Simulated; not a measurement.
TaC: tensor shear ε_yz = −1.99 %

The parent structure is TaC in the rock salt structure (space group Fm-3m, No. 225; a = 4.462 Å). Axes: x, y, z lie along the cube axes.

One thing is altered: a pure shear with ε_yz = ε_zy = -0.0199; the atoms relax in the strained cell.

All numbers come from Kohn–Sham DFT with the r2SCAN functional, run with PAW and 500 eV plane waves, without spin-orbit coupling. Γ-centred 18×18×18 mesh, Fermi–Dirac width 0.05 eV.

| quantity | base | changed | shift |
|---|---|---|---|
| volume per atom | 11.11 Å³ | 11.10 Å³ | -0.004 Å³ |
| space group | Fm-3m (No. 225) | Immm (No. 71) | – |
| shortest interatomic distance | 2.231 Å | 2.231 Å | 0.000 Å |
| energy relative to the base (free energy F) | 0 meV/atom | +9.9 meV/atom | +9.9 meV/atom |
| band gap | zero | zero | – |
| stress (xx, yy, zz, yz, xz, xy; compression positive) (rough) | – | (-0.1, 0.3, 0.3, 7.3, 0.0, 0.0) GPa | – |

Cost of the whole job for the changed cell (relaxation, final SCF and bands): roughly 80 core-seconds.

Without a gap, meshes like the base's 18×18×18 leave anisotropic stresses uncertain by several tenths of a GPa, and small strain energies with them. Stability against distortions was not tested. The final runs are not spin-polarised. An odd electron count without spin: TaC.
